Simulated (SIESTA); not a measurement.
SIESTA run on SnTe (hypothetical zinc-blende phase, F-43m, 2 atoms in the cell; real SnTe has the rock-salt structure at ambient conditions): self-consistent single point.

Level of theory: LDA PW92, numerical atomic orbitals DZP, PseudoDojo LDA standard norm-conserving potentials (rewritten from UPF to PSML) (SIESTA).

```yaml
crystal:
  lattice:
    - [0.00000, 3.61115, 3.61115]
    - [3.61115, 0.00000, 3.61115]
    - [3.61115, 3.61115, 0.00000]
  atoms:
    - { symbol: Sn, position: [0.00000, 0.00000, 0.00000] }
    - { symbol: Te, position: [0.75000, 0.75000, 0.75000] }
```

Reference input (self-consistent single point, DFT, GGA PBEsol, numerical atomic orbitals DZP, PseudoDojo PBEsol standard norm-conserving potentials (rewritten from UPF to PSML)): XC.functional = GGA; XC.authors = PBEsol; potentials = PseudoDojo PBEsol standard; PAO.BasisSize = DZP; PAO.EnergyShift = 0.01 Ry; MeshCutoff = 400 Ry; kgrid.MonkhorstPack = 7 7 7; OccupationFunction = FD; ElectronicTemperature = 1160.45 K; MaxSCFIterations = 150; SCF.Mixer.Method = Broyden; SCF.Mixer.Weight = 0.2. This run's input differs from it in these lines:

```diff
@@ -1,2 +1,2 @@
-# files in the folder: Sn.psml Te.psml (PseudoDojo PBEsol standard)
+# files in the folder: Sn.psml Te.psml (PseudoDojo LDA standard)
 SystemName  SnTe
@@ -22,4 +22,4 @@
 
-XC.functional                GGA
-XC.authors                   PBEsol
+XC.functional                LDA
+XC.authors                   PW92
 PAO.BasisSize                DZP
```

The program printed (abridged):

```
        iscf     Eharris(eV)        E_KS(eV)     FreeEng(eV)     dDmax    Ef(eV) dHmax(eV)
   scf:    1    -4985.020057    -4980.815836    -4980.827145  0.570415 -3.376136  3.548794
   scf:    2    -4981.002625    -4980.915437    -4980.927954  0.032031 -3.455146  2.390088
   scf:    3    -4981.023121    -4980.984002    -4980.997795  0.063448 -3.635330  0.769997
   scf:    4    -4980.997901    -4980.993730    -4981.005520  0.017270 -3.698382  0.065214
   scf:    5    -4980.993268    -4980.993630    -4981.005795  0.002115 -3.694190  0.054944
   scf:    6    -4980.993760    -4980.993701    -4981.005855  0.001085 -3.687613  0.003385
   scf:    7    -4980.993687    -4980.993694    -4981.005856  0.000217 -3.686615  0.000483
   scf:    8    -4980.993688    -4980.993691    -4981.005856  0.000027 -3.686616  0.000327
   scf:    9    -4980.993690    -4980.993691    -4981.005856  0.000010 -3.686647  0.000253
SCF Convergence by DM+H criterion
max |DM_out - DM_in|         :     0.0000096350
max |H_out - H_in|      (eV) :     0.0002532450
SCF cycle converged after 9 iterations

Using DM_out to compute the final energy and forces

siesta: E_KS(eV) =            -4980.9937

siesta: E_KS - E_eggbox =     -4980.9937

siesta: Atomic forces (eV/Ang):
     1   -0.000000   -0.000000   -0.000000
     2   -0.000000   -0.000000   -0.000000
   Tot   -0.000000   -0.000000   -0.000000
   Max    0.000000
   Res    0.000000    sqrt( Sum f_i^2 / 3N )
   Max    0.000000    constrained

Stress tensor Voigt[x,y,z,yz,xz,xy] (kbar):       27.96       27.96       27.96       -0.00       -0.00       -0.00
(Free)E + p*V (eV/cell)    -4982.6493
Target enthalpy (eV/cell)    -4981.0059

siesta: Program's energy decomposition (eV):
siesta: FreeEng =     -4981.005856

   [... lines left out ...]
siesta: Cell volume =         94.181321 Ang**3
siesta:         -27.95787601        -27.95787601  kBar
   [... lines left out ...]
               5dxz    5dx2-y2
   2 15.926   1.606   0.134   1.279   1.279   1.279   0.064   0.064   0.064
              2.004   2.004   2.003   2.004   2.003   0.041   0.041   0.007

              0.041   0.007

mulliken: Qtot =       30.000

Mulliken Atomic Populations:
Atom #   charge [q] valence [e]  Species
     1    -0.074034   14.074034  Sn
     2     0.074034   15.925966  Te
 Total     0.000000
```

The run converged in 9 iterations. Against the reference run the pressure goes from -1.87 to -2.80 GPa and the gap on the mesh goes from 0.284 to 0.255 eV.

The starting cell comes from a database of computed structures (which also holds hypothetical and non-ambient phases and stackings), without a prior relaxation at this level. Spin-orbit coupling is off. Values carry the incompleteness of an atom-centred basis.
